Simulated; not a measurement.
Start of a relaxation of TaSe2 on WTe2 (WTe2 trigonal-prismatic (1H), a metastable form; TaSe2 trigonal-prismatic (1H); facing atoms over hollows or bridges; layers strained to one cell):

```xyz
6
Lattice="3.5102 0.0000 0.0000 -1.7551 3.0399 0.0000 0.0000 0.0000 28.0800" Properties=species:S:1:pos:R:3 pbc="T T T"
Te     1.7551     1.0133     9.0000
W      0.0000     2.0266    10.8100
Te     1.7551     1.0133    12.6200
Se     0.0000     0.0000    15.7200
Ta     1.7551     1.0133    17.4000
Se     0.0000     0.0000    19.0800
```

These are PBE+D3(BJ) (plane waves to 420 eV, PAW) values and carry that method's errors. Spin–orbit coupling is left out; the runs are not spin-polarised. Its k-point mesh 15×15×1, Fermi–Dirac width 0.05 eV. A dipole correction is on.

Held fixed: the whole cell; free forces relaxed under 0.012 eV/Å.

Q: What does it relax into, and how much energy is released?

A: The energy falls by 0.013 eV, and the end has space group P3m1, which the start had and the run cannot lower; the largest move of an atom within the cell is 0.041 Å (Se6).

```xyz
6
Lattice="3.5102 0.0000 0.0000 -1.7551 3.0399 0.0000 0.0000 0.0000 28.0800" Properties=species:S:1:pos:R:3 pbc="T T T"
Te     1.7551     1.0133     9.0028
W      0.0000     2.0266    10.8279
Te     1.7551     1.0133    12.6517
Se     0.0000     0.0000    15.7292
Ta     1.7551     1.0133    17.3796
Se     0.0000     0.0000    19.0388
```
